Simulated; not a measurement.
AlN (rock salt start, 64-atom cell) (held in this type by symmetry, stable or not), space group Fm-3m.

```
AlN
1.0
    8.14000     0.00000     0.00000
    0.00000     8.14000     0.00000
    0.00000     0.00000     8.14000
Al N
32 32
Direct
  0.50000   0.00000   0.00000
  0.75000   0.25000   0.00000
  0.75000   0.00000   0.25000
  0.00000   0.00000   0.00000
  0.25000   0.25000   0.00000
  0.50000   0.50000   0.00000
  0.75000   0.75000   0.00000
  0.25000   0.00000   0.25000
  0.50000   0.25000   0.25000
  0.75000   0.50000   0.25000
  0.50000   0.00000   0.50000
  0.75000   0.25000   0.50000
  0.75000   0.00000   0.75000
  0.00000   0.50000   0.00000
  0.25000   0.75000   0.00000
  0.00000   0.25000   0.25000
  0.25000   0.50000   0.25000
  0.50000   0.75000   0.25000
  0.00000   0.00000   0.50000
  0.25000   0.25000   0.50000
  0.50000   0.50000   0.50000
  0.75000   0.75000   0.50000
  0.25000   0.00000   0.75000
  0.50000   0.25000   0.75000
  0.75000   0.50000   0.75000
  0.00000   0.75000   0.25000
  0.00000   0.50000   0.50000
  0.25000   0.75000   0.50000
  0.00000   0.25000   0.75000
  0.25000   0.50000   0.75000
  0.50000   0.75000   0.75000
  0.00000   0.75000   0.75000
  0.75000   0.25000   0.25000
  0.00000   0.50000   0.25000
  0.00000   0.25000   0.50000
  0.25000   0.25000   0.25000
  0.50000   0.50000   0.25000
  0.75000   0.75000   0.25000
  0.00000   0.00000   0.25000
  0.50000   0.25000   0.50000
  0.75000   0.50000   0.50000
  0.00000   0.75000   0.50000
  0.75000   0.25000   0.75000
  0.00000   0.50000   0.75000
  0.00000   0.25000   0.00000
  0.25000   0.75000   0.25000
  0.50000   0.00000   0.25000
  0.25000   0.50000   0.50000
  0.50000   0.75000   0.50000
  0.75000   0.00000   0.50000
  0.25000   0.25000   0.75000
  0.50000   0.50000   0.75000
  0.75000   0.75000   0.75000
  0.00000   0.00000   0.75000
  0.50000   0.25000   0.00000
  0.75000   0.50000   0.00000
  0.00000   0.75000   0.00000
  0.25000   0.00000   0.50000
  0.25000   0.75000   0.75000
  0.50000   0.00000   0.75000
  0.25000   0.50000   0.00000
  0.50000   0.75000   0.00000
  0.75000   0.00000   0.00000
  0.25000   0.00000   0.00000
```

Level of theory: PBE (plane waves to 420 eV, PAW). Spin–orbit coupling is left out; PBE gaps are too small against experiment. Its k-point mesh 2×2×2 shifted by 0.5, 0.5, 0.5, Fermi–Dirac width 0.01 eV.

**Question.** List the levels next to the gap at Γ of this cell's own (folded) zone, from the top of the valence band (the table ends after a fixed count of bands, which can cut a degenerate set).

**Answer.** 
| band | E − E_v (eV) |
|---|---|
| v4 | -1.046 |
| v3 | 0.000 |
| v2 | 0.000 |
| v1 | 0.000 |
| c1 | 4.439 |
| c2 | 4.439 |
| c3 | 4.439 |
| c4 | 5.319 |
